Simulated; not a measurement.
Subject: the surface energy of the Al(111) slab, the mean of its two faces. Reaction: 7 Al (fcc) → cell A.

A: a slab of Al (fcc, Fm-3m) cut along (111), 7 atoms, hexagonal cell of 2.86 Å (7.1 Å²), symmetry P-3m1 within 0.02 Å, 14.0 Å thick under 16 Å of vacuum, in-plane vectors held at the crystal's; planes from bottom to top: Al × 7; all atoms within 0.5 Å of the crystal's sites, in a cell too small to show a reconstruction; spin state with PBE: run without spin.

Method: PAW, neutral cells at 0 K with nuclei at rest, on structures from PBE. The program runs with its PAW set soft_1. Other levels take these structures. The lattices are those relaxed with PBE, so at other levels the solids can be strained, which can shift their values. A dispersion term was computed beside PBE (D3(BJ)) and r2SCAN (D4) only, and is taken off. Space groups of crystals are read within 0.01 Å.

Measured surface energy, not of this face alone: 1.14 J/m² (liquid surface tension extrapolated to 0 K by a phenomenological method; average over faces; as tabulated in Patra and co-workers, 2017, arXiv:1702.08515). It is no value for one ideal face, so it sets the scale and ranks no level.

Q: What do the levels (PBE, LDA, PBEsol, RPBE, r2SCAN) give beside the measured value?

A: 
| Functional | computed (J/m²) | computed less measured |
|---|---|---|
| PBE | 0.82 | -0.32 |
| LDA | 0.98 | -0.16 |
| PBEsol | 0.97 | -0.17 |
| RPBE | 0.73 | -0.41 |
| r2SCAN | 0.93 | -0.21 |

The levels shown span 0.25 J/m², from RPBE (0.73) to LDA (0.98).
